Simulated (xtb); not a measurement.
xtb 6.7.1, GFN2-xTB: W(NMe)(F)(OMe)3 (C[N]=[W]([F])([O]C)([O]C)[O]C), 22 atoms. The geometry is a generated start, not checked to be a minimum at this level.

```json
{
 "method": "GFN2-xTB",
 "--acc": "1 (default)",
 "--etemp (K)": "300 (default)",
 "detailed input (--input)": "none: ANC optimiser, Lindh (1995) Hessian, microcycle=20, maxdispl=1.0, hlow=0.01 (default)",
 "basis_functions": "58",
 "valence_electrons": "64"
}
```

```xyz
22

W     -0.0987     0.0703     0.0932
N     -0.8326     0.4143    -1.5030
C     -1.5033     0.6914    -2.7305
H     -2.5297     1.0383    -2.5488
H     -0.9840     1.4696    -3.3098
H     -1.5552    -0.2104    -3.3567
F     -1.8157     0.4730     1.0242
O      0.2607    -1.8437    -0.2041
C     -0.8786    -2.3976     0.4144
H     -1.8147    -2.0072    -0.0615
H     -0.8553    -3.4912     0.2749
H     -0.8856    -2.1914     1.5071
O      0.4581    -0.0893     1.8531
C      0.6625    -0.2263     3.2139
H      1.3151    -1.0900     3.4188
H      1.1430     0.6707     3.6292
H     -0.2950    -0.3781     3.7396
O      1.5054     1.0465    -0.1285
C      2.0630     1.8520    -1.1334
H      1.4048     1.8577    -2.0169
H      2.1857     2.8787    -0.7576
H      3.0498     1.4627    -1.4176
```

Charge 0 and multiplicity 1 are set for this test and not shown to be the ground state.

The structure is relaxed from this start with --opt LEVEL for the levels crude, sloppy, loose, lax, normal, tight, vtight, extreme, once each. Up to the end of the extreme run atoms move by at most 2.5 Å along an axis.

Q: Which level is enough to come within 20 meV of the tightest end point?

A: normal: 75 cycles against 146, ending 9.3 meV above.

```csv
level,cycles,energy above the extreme run (meV),gradient norm (eV/Å)
crude,1,810,0.16
sloppy,1,810,0.16
loose,1,810,0.16
lax,43,39,0.088
normal,75,9.3,0.023
tight,80,9.2,0.012
vtight,137,0.016,0.0037
extreme,146,—,0.0024
```
